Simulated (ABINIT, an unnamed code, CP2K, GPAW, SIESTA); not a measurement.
**One structure in several programs: KMgH₃ (Pm-3m, 5 atoms in the cell)**

Band-structure calculation.

```yaml
crystal:
  lattice:
    - [3.98810, 0.00000, 0.00000]
    - [0.00000, 3.98810, 0.00000]
    - [0.00000, 0.00000, 3.98810]
  atoms:
    - { symbol: K, position: [0.00000, 0.00000, 0.00000] }
    - { symbol: Mg, position: [0.50000, 0.50000, 0.50000] }
    - { symbol: H, position: [0.50000, 0.00000, 0.50000] }
    - { symbol: H, position: [0.00000, 0.50000, 0.50000] }
    - { symbol: H, position: [0.50000, 0.50000, 0.00000] }
```

Shared settings, as the unnamed code writes them: kpoints.mp_grid.grid = 4 4 4; scf.occupations.method = fixed. Potentials and cutoffs stand in the table.

```tsv
code	model	gap along the path (eV)	smallest direct gap (eV)	cutoff
ABINIT	LDA (PW92), PAW (JTH v2.0 LDA PAW)	2.15	4.35	30 Ha
CP2K	LDA (Pade form), GPW, DZVP-MOLOPT-SR-GTH basis, GTH-PADE potentials (GTH_POTENTIALS)	0.18	3.29	grid 1000 Ry
SIESTA	LDA PW92, numerical atomic orbitals TZP, PseudoDojo LDA standard norm-conserving potentials (rewritten from UPF to PSML)	1.87	4.06	grid 400 Ry
unnamed code	LDA (PW92), PAW files made with PBE	2.15	4.36	default
GPAW	LDA (Perdew-Wang 92), GPAW PAW datasets LDA (gpaw-data 1.0.1)	2.15	4.36	850 eV
```

The spread over the programs that give each value: gap along the path within 1.97 eV; smallest direct gap within 1.07 eV.

CP2K and SIESTA use small atom-centred bases, whose incompleteness enters pressures, forces and empty levels differently from a plane-wave cutoff.

In the gap along the path, CP2K and SIESTA stand apart from the plane-wave programs, which agree on 2.15 eV. CP2K's 0.18 eV is an artefact of its setup here, not the LDA gap of this crystal, and it sets most of the spread.

The starting cell comes from a database of computed structures (which also holds hypothetical and non-ambient phases and stackings), without a prior relaxation at this level.

Left out of this page: Quantum ESPRESSO, Elk and FLEUR (not drawn, or without a comparable value).

Keys are those of the unnamed code.
